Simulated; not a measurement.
Effect of tensor shear ε_xy = +1.14 % on BAs

Take BAs in the zinc blende structure (space group F-43m, No. 216; a = 4.809 Å) as the base. Axes: x, y, z lie along the cube axes.

Now apply this change: tensor shear ε_xy = +1.14 % (engineering shear γ = 0.0228); the atoms relax in the strained cell.

The values are results of DFT with PBE, PAW potentials and a 420 eV plane-wave cutoff, no spin-orbit coupling, not measurements. Settings: 12×12×12 k-points, 0.05 eV Fermi–Dirac smearing.

| quantity | base | changed | shift |
|---|---|---|---|
| volume per atom | 13.90 Å³ | 13.90 Å³ | 0.00 Å³ |
| space group | F-43m (No. 216) | Imm2 (No. 44) | – |
| energy relative to the base (free energy F) | 0 meV/atom | +3.3 meV/atom | +3.3 meV/atom |
| band gap | 1.21 eV | 1.07 eV | -0.14 eV |
| gap character | – | indirect, Γ → Γ–X (82 % along) | – |
| smallest direct gap | 3.26 eV | 3.00 eV | -0.26 eV |
| valence-band top at Γ (three highest levels, from the VBM) | 0.00, 0.00, 0.00 eV | 0.00, -0.09, -0.17 eV | – |
| stress (xx, yy, zz, yz, xz, xy; compression positive) | – | (0.09, 0.09, 0.00, 0.00, 0.00, -3.31) GPa | – |

Final structure:

```
BAs
1.0
    0.02741     2.40463     2.40463
    2.40463     0.02741     2.40463
    2.43205     2.43205     0.00000
B As
1 1
Direct
  0.00097   0.00097   0.99903
  0.24903   0.24903   0.25097
```

Stability against distortions was not tested. k-point labels follow each cell's own Brillouin zone.
